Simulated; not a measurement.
Take Lu in the hcp (Mg type) structure (space group P6_3/mmc, No. 194; a = 3.506 Å, c = 5.482 Å; relaxed with 0.1 eV smearing) as the base. Axes: x lies along a and z along c of the hexagonal cell.

The values are results of PBE, PAW, 420 eV (no spin-orbit coupling), not measurements.

Strains are applied to the cell and any free atomic positions relax; under biaxial strain the out-of-plane vector relaxes too.

One change was made to it. Results:

```json
[
 {"quantity": "pressure (mean of the normal stresses, compression positive)", "base": "0.0 GPa", "after": "3.3 GPa"},
 {"quantity": "shortest interatomic distance", "base": "3.407 Å", "after": "3.361 Å"}
]
```

Question: Name the change that was made.
A) biaxial strain −3.20 %, plane normal [001], relaxed out of plane
B) biaxial strain −3.15 %, plane normal [001], relaxed out of plane
C) biaxial strain −4.15 %, plane normal [001], relaxed out of plane
D) biaxial strain −1.14 %, plane normal [001], relaxed out of plane

Answer: C, biaxial strain −4.15 %, plane normal [001], relaxed out of plane. For comparison, the pressure in the other runs: biaxial strain −3.15 %, plane normal [001], relaxed out of plane gives 2.5 GPa; biaxial strain −3.20 %, plane normal [001], relaxed out of plane gives 2.5 GPa; biaxial strain −1.14 %, plane normal [001], relaxed out of plane gives 0.8 GPa.

No phonon test of stability was made.
